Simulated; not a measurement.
A 64-atom cell of Zn on the In site in zinc-blende InP, charge −1, off equilibrium (a step of a relaxation). These are PBE, PAW (plane waves to 420 eV) values and carry that method's errors. 2×2×2 shifted k-points, no spin polarisation. The relaxation began from host sites, with small random moves. Other starts of this defect can end lower.

```
64
Lattice="11.920 0.000 0.000 0.000 0.000 -11.920 0.000 11.920 0.000" Properties=species:S:1:pos:R:3 pbc="T T T"
Zn    -0.011     0.005     0.025
In    -0.030     2.942    -2.942
In     2.943     2.939     0.032
In     2.941    -0.033    -2.937
P      1.493     4.461    -1.491
P      1.490     1.493    -4.460
P      4.466     1.493    -1.493
P      4.471     4.469    -4.468
In     0.002     5.961    -0.001
In     0.045     8.987    -2.940
In     2.939     8.987    -0.046
In     2.976     5.965    -2.978
P      1.400    10.507    -1.406
P      1.478     7.449    -4.472
P      4.466     7.451    -1.483
P      4.471    10.441    -4.464
In     0.001     0.007    -5.964
In     0.038     2.940    -8.985
In     2.974     2.975    -5.965
In     2.939     0.032    -8.984
P      1.486     4.467    -7.459
P      1.410     1.422   -10.498
P      4.461     1.480    -7.459
P      4.468     4.465   -10.439
In     0.003     5.958    -5.965
In    -0.031     8.982    -8.979
In     2.977     8.946    -5.952
In     2.974     5.959    -8.951
P      1.494    10.430    -7.457
P      1.491     7.469   -10.437
P      4.467     7.450    -7.453
P      4.462    10.428   -10.432
In     5.957     0.003     0.000
In     5.971     2.974    -2.972
In     8.977     2.942    -0.036
In     8.979     0.037    -2.945
P      7.452     4.478    -1.481
P      7.448     1.480    -4.471
P     10.513     1.408    -1.411
P     10.442     4.473    -4.470
In     5.959     5.962     0.000
In     5.956     8.949    -2.971
In     8.981     8.979     0.035
In     8.951     5.958    -2.972
P      7.466    10.435    -1.488
P      7.455     7.454    -4.467
P     10.438     7.467    -1.490
P     10.436    10.434    -4.459
In     5.958    -0.002    -5.963
In     5.953     2.972    -8.945
In     8.947     2.971    -5.953
In     8.977    -0.035    -8.974
P      7.455     4.466    -7.456
P      7.462     1.490   -10.427
P     10.429     1.496    -7.464
P     10.429     4.459   -10.435
In     5.961     5.962    -5.963
In     5.963     8.946    -8.947
In     8.948     8.954    -5.963
In     8.952     5.963    -8.947
P      7.451    10.437    -7.455
P      7.458     7.452   -10.435
P     10.441     7.457    -7.452
P     10.490    10.500   -10.514
```

**Question.** Which atoms (counted from 1) feel the largest forces, and how much energy is released by the end of this relaxation?

**Answer.** 
```json
[
 {"atom": "P64", "Fx": "0.20", "Fy": "0.14", "Fz": "0.07", "size (eV/Å)": "0.25"},
 {"atom": "P22", "Fx": "-0.02", "Fy": "-0.16", "Fz": "-0.17", "size (eV/Å)": "0.24"},
 {"atom": "P13", "Fx": "0.00", "Fy": "0.20", "Fz": "0.07", "size (eV/Å)": "0.21"},
 {"atom": "In18", "Fx": "-0.13", "Fy": "0.12", "Fz": "0.10", "size (eV/Å)": "0.21"},
 {"atom": "In43", "Fx": "-0.10", "Fy": "-0.10", "Fz": "-0.14", "size (eV/Å)": "0.20"},
 {"atom": "In10", "Fx": "-0.13", "Fy": "-0.10", "Fz": "-0.08", "size (eV/Å)": "0.19"}
]
```
Relaxation lowers the energy by 0.026 eV.
